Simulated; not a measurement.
MgGaNO (model structure, started from the AlSiCN type, P3m1, No. 156, 4 atoms in the cell): band gap by level of theory

No measured value is used here.

| level (code) | value (eV) |
|---|---|
| LDA | … |
| PBE+SOC | … |
| PBEsol+SOC | 2.06 (direct) |
| r²SCAN+SOC | 2.58 (direct) |
| dielectric-dependent PBEsol hybrid | 3.76 (direct) |
| HSE06+SOC | 3.37 (direct) |
| PBE0 | 4.06 (direct) |

Problem. Fill in the missing entries.

Solution. 
- LDA, value (eV): 2.11 (direct)
- PBE+SOC, value (eV): 2.13 (direct)

Computed values are for a static lattice. Spin–orbit coupling is included only where a level's name says +SOC; with heavier elements it mostly lowers gaps and can invert bands.  The dielectric-dependent PBEsol hybrid took an exact-exchange fraction of 0.222 (1/ε∞ as computed). Dielectric-dependent PBEsol hybrid, HSE06+SOC, PBE0: the gap is read on the k mesh or supercell of the run alone and can be too large. Values are at the PBEsol cell. Cutoffs and k meshes differ between the levels. The program's density-functional and Hartree–Fock values are scalar-relativistic unless marked +SOC, with PAW data made under PBE.

A model structure was made by putting elements into a prototype or built by hand; it is no filed structure, need not be a known phase, and can be a saddle point held by its symmetry.
